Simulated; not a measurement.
Take CsPbCl₃ in the cubic perovskite structure (space group Pm-3m, No. 221; a = 5.736 Å) as the base.

(Cell as relaxed with PBE.)

Levels (PAW): PBE (420 eV, no SOC); r2SCAN (500 eV, no spin-orbit coupling).

Each level relaxes its own structure.

```
base                      PBE    r2SCAN
-------------------  --------  --------
volume per atom      37.74 Å³  36.52 Å³
lattice parameter a   5.736 Å   5.674 Å
band gap              2.21 eV   2.46 eV
```

Modification: a hydrostatic pressure of 7 GPa.

```json
[
 {"quantity": "shift of the gap caused by the change", "PBE": "-0.99 eV", "r2SCAN": "___"},
 {"quantity": "band gap", "PBE": "1.22 eV", "r2SCAN": "___"},
 {"quantity": "electron mass (degenerate bands, along [100])", "PBE": "0.079, 0.70, 0.70 mₑ (at R)", "r2SCAN": "___"}
]
```

Question: Predict the r2SCAN column.

Answer: 
- shift of the gap caused by the change, r2SCAN: -1.04 eV
- band gap, r2SCAN: 1.42 eV
- electron mass (degenerate bands, along [100]), r2SCAN: 0.082, 0.68, 0.68 mₑ (at R)

PBE's shift of the gap caused by the change lies 0.05 eV above r2SCAN's; PBE's band gap lies 0.20 eV below r2SCAN's. Neither level is exact; r2SCAN is the comparison here, not a measurement.

Spin-orbit coupling, missing from the scalar runs, can matter with Pb. Load acts through the strain it causes; cell and atoms are relaxed under it. Masses are band curvatures over ±0.01 Å⁻¹ around the edge. Stability against distortions was not tested. Competing high-pressure phases were not computed. Many cubic perovskites are stable only at high temperature; tilts and polar distortions were not tested. This is not the structure that CsPbCl3 has at room temperature and ambient pressure.
